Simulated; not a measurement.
Starting structure for a constructed model of the (0001) surface of 4H silicon carbide, Si-terminated, (√3x√3)R30° Sn adatom at H3 (bottom of the slab: 3 H on 3 bottom sites).

```
CELL_PARAMETERS angstrom
      4.64113     2.67956     0.00000
     -4.64113     2.67956     0.00000
      0.00000     0.00000    27.50000
ATOMIC_POSITIONS crystal
  C  0.00000 0.00000 0.33655
  C  0.33333 0.66667 0.33655
  C  0.66667 0.33333 0.33655
  Si 0.00000 0.33333 0.35961
  Si 0.33333 0.00000 0.35961
  Si 0.66667 0.66667 0.35961
  C  0.00000 0.33333 0.42887
  C  0.33333 0.00000 0.42887
  C  0.66667 0.66667 0.42887
  Si 0.00000 0.00000 0.45168
  Si 0.33333 0.66667 0.45168
  Si 0.66667 0.33333 0.45168
  C  0.00000 0.00000 0.52072
  C  0.33333 0.66667 0.52072
  C  0.66667 0.33333 0.52072
  Si 0.00000 0.66667 0.54378
  Si 0.33333 0.33333 0.54378
  Si 0.66667 0.00000 0.54378
  C  0.00000 0.66667 0.61304
  C  0.33333 0.33333 0.61304
  C  0.66667 0.00000 0.61304
  Si 0.00000 0.00000 0.63584
  Si 0.33333 0.66667 0.63584
  Si 0.66667 0.33333 0.63584
  H  0.00000 0.00000 0.29546
  H  0.33333 0.66667 0.29546
  H  0.66667 0.33333 0.29546
  Sn 0.00000 0.33333 0.70454
```

Calculation: PBE (plane waves to 420 eV, PAW).

Set-up: 28 atoms, 11.2 Å thick at the start with caps and adatoms (thin: gaps and levels are the slab's own); mesh 6x6x1; 0.025 eV smearing; dipole correction on; 6 atoms held, the rest relaxed; start symmetry kept, larger cells not searched; spin-polarised, no spin-orbit, no U. Held atoms (counted from 1): 1, 2, 3, 4, 5, 6.

Problem. Which atoms move most when this structure relaxes, how far, and what energy is gained?

Solution. the energy falls by 0.33 eV. In PBE it lies 0.11 eV a 1x1 cell over the lowest computed structure of the same composition ((√3x√3)R30° Sn adatom at T4). Moves over a fifth of the largest (Å, atoms counted from 1):

| atom | Δx | Δy | Δz |
|---|---|---|---|
| Sn28 | 0.00 | 0.00 | 0.25 |

Path of the relaxation:

```csv
step,E − E_final (eV)
1,0.332
2,0.019
3,0.001
4,0.000
5,0.000
```
